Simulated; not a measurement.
HfC under a change: tensor shear ε_xy = +1.14 %

The reference is HfC in the rock salt structure (space group Fm-3m, No. 225; a = 4.651 Å; relaxed with 0.1 eV smearing). Axes: x, y, z lie along the cube axes.

It is then changed as follows: tensor shear ε_xy = +1.14 % (engineering shear γ = 0.0228); the atoms relax in the strained cell.

Calculations: PBE (plane waves to 420 eV, PAW, no spin-orbit coupling). k-mesh 21×21×21 (Γ-centred); smearing 0.1 eV (Fermi–Dirac).

| quantity | base | changed | shift |
|---|---|---|---|
| space group | Fm-3m (No. 225) | Immm (No. 71) | – |
| shortest interatomic distance | 4.395 bohr | 4.395 bohr | 0.000 bohr |
| energy relative to the base (free energy F) | 0 meV/atom | +3.5 meV/atom | +3.5 meV/atom |
| pressure (mean of the normal stresses, compression positive) | 0.0 GPa | 0.0 GPa | 0.0 GPa |
| band gap | zero | zero | – |
| stress (xx, yy, zz, yz, xz, xy; compression positive) | – | (0.1, 0.1, 0.0, 0.0, 0.0, -3.9) GPa | – |

Stability against distortions was not tested. The final runs are not spin-polarised.

The program is an electronic-structure code.
